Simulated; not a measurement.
Response to strain in SiS2

The parent structure is SiS₂ (space group Ibam, No. 72; a = 6.366 Å, b = 11.127 Å, c = 5.593 Å; made of chains). Axes: x, y, z lie along a, b, c of the conventional cell.

Strains are applied to the cell and any free atomic positions relax; under biaxial strain the out-of-plane vector relaxes too; under stress the whole cell relaxes.

Computed with PBE/PAW, scalar-relativistic without spin-orbit coupling.

Notes on the quantities. pressure: mean of the normal stresses, compression positive; energy relative to the base: free energy F.

```json
[
 {"change": "base", "band gap": "3.10 eV", "width of the top valence band": "0.75 eV", "smallest direct gap": "3.42 eV", "pressure": "0.00 GPa", "energy relative to the base": "0 meV/atom"},
 {"change": "biaxial strain −3.58 %, plane normal [001], relaxed out of plane", "band gap": "3.03 eV", "width of the top valence band": "0.78 eV", "smallest direct gap": "3.34 eV", "pressure": "0.08 GPa", "energy relative to the base": "+0.7 meV/atom"},
 {"change": "biaxial strain −0.89 %, plane normal [001], relaxed out of plane", "band gap": "3.08 eV", "width of the top valence band": "0.76 eV", "smallest direct gap": "3.41 eV", "pressure": "0.01 GPa", "energy relative to the base": "0.0 meV/atom"},
 {"change": "isotropic strain +5.36 %", "band gap": "(withheld)", "width of the top valence band": "0.77 eV", "smallest direct gap": "(withheld)", "pressure": "(withheld)", "energy relative to the base": "(withheld)"},
 {"change": "uniaxial strain ε_xx = −4.71 %", "band gap": "3.04 eV", "width of the top valence band": "0.77 eV", "smallest direct gap": "3.40 eV", "pressure": "0.05 GPa", "energy relative to the base": "+0.4 meV/atom"},
 {"change": "uniaxial strain ε_zz = −1.13 %", "band gap": "3.07 eV", "width of the top valence band": "0.72 eV", "smallest direct gap": "3.41 eV", "pressure": "0.36 GPa", "energy relative to the base": "+1.2 meV/atom"},
 {"change": "uniaxial strain ε_zz = +1.46 %", "band gap": "3.12 eV", "width of the top valence band": "0.75 eV", "smallest direct gap": "3.43 eV", "pressure": "-0.47 GPa", "energy relative to the base": "+2.1 meV/atom"},
 {"change": "uniaxial stress, 8 GPa compression along z", "band gap": "2.95 eV", "width of the top valence band": "0.72 eV", "smallest direct gap": "3.34 eV", "pressure": "–", "energy relative to the base": "+68 meV/atom"}
]
```

Task: Complete the table.

Result: 
- isotropic strain +5.36 %, band gap: 3.19 eV
- isotropic strain +5.36 %, smallest direct gap: 3.50 eV
- isotropic strain +5.36 %, pressure: -1.55 GPa
- isotropic strain +5.36 %, energy relative to the base: +29 meV/atom

A biaxial case was relaxed in a doubled cell and then solved in the primitive one. Beyond what the load breaks, stability against distortions was not tested. No dispersion term is included, though the crystal is made of layers, chains or molecules, so its spacings can come out too wide.
